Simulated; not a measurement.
**Li2Se: stress against strain**

Li2Se (antifluorite, Fm-3m, 17.508 Å³/atom at rest, cube axes along x, y and z) under a strain ε along a cube axis (axis z), the other axes held. PBEsol in a plane-wave DFT program (PAW, default set), 420 eV, 10×10×10 Γ-centred mesh, Fermi-Dirac smearing 0.05 eV; ions are relaxed within the symmetry of each cell. Stress is positive for a compressed cell.

Here s stands for strain and y for stress zz.

| strain (%) | stress zz (GPa) |
|---|---|
| -1.50 | 1.05 |
| -1.00 | 0.70 |
| -0.50 | 0.35 |
| 0.00 | 0.00 |
| 0.50 | -0.33 |
| 1.00 | -0.67 |
| 1.50 | -1.00 |
| 3.00 | ? |

Q: Using a straight line, estimate the missing y at s = 3.00 from the other rows, showing the fit.

A: Means: s 0, y 0.014. About the means, the sum of products is -4.7850 and the sum of squares of s is 7.0000; the slope is their ratio. Least squares gives y = 0.014 - 0.6836·s. Residuals (row less fit): 0.011, 0.002, -0.006, -0.014, -0.002, 0.000, 0.011; standard error 0.010 (degrees of freedom: 5). The slope gives the elastic constant C11 = 68 ± 0.4 GPa. At the withheld row, y = 0.014 - 0.6836 × 3.0 = -2.037 GPa. The calculation gives -1.96 GPa, 0.077 GPa above the prediction (2.6 % of the range of y in the table). The row lies outside the fitted rows, so this is an extrapolation. From the scatter of the fitted rows alone, a prediction at this place has a standard error of 0.015 GPa, so the miss is 5.1 times that.

One order more, fitted to all 13 runs of the series, follows each within 0.01, so the miss is the next term of a smooth law. Rows are the converged runs of the series near zero and its far end; series whose fitted rows scatter by over a few per cent of the range, as at a crossing or softening among them, aren't shown in this form. Most that stay on the fit to the last digits aren't either.
